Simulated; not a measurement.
**A computed series for GaCuSe2: response to strain**

The parent structure is GaCuSe2 in the chalcopyrite structure (space group I-42d, No. 122; a = 5.608 Å, c = 11.098 Å). Axes: x, y, z lie along a, b, c of the conventional cell.

Strains are applied to the cell and any free atomic positions relax; under biaxial strain the out-of-plane vector relaxes too.

Computed with plane-wave PAW DFT at the r2SCAN level (unnamed code 500 eV), no spin-orbit coupling.

Notes on the quantities. pressure: mean of the normal stresses, compression positive.

| case | band gap | pressure | shortest interatomic distance |
|---|---|---|---|
| base | 0.57 eV | 0.00 GPa | 2.408 Å |
| biaxial strain −2.35 %, plane normal [001], relaxed out of plane | 0.65 eV | 1.45 GPa | 2.388 Å |
| biaxial strain +0.67 %, plane normal [001], relaxed out of plane | 0.53 eV | -0.38 GPa | 2.414 Å |
| biaxial strain +1.06 %, plane normal [001], relaxed out of plane | 0.52 eV | -0.59 GPa | 2.418 Å |
| isotropic strain −1.27 % | 0.74 eV | 2.93 GPa | 2.374 Å |
| tensor shear ε_yz = +2.88 % | ? | 0.04 GPa | ? |

### Question
Some entries are withheld; estimate them.

### Answer

- tensor shear ε_yz = +2.88 %, band gap: 0.47 eV
- tensor shear ε_yz = +2.88 %, shortest interatomic distance: 2.404 Å

Stability against distortions was not tested. All final runs are without spin polarisation.
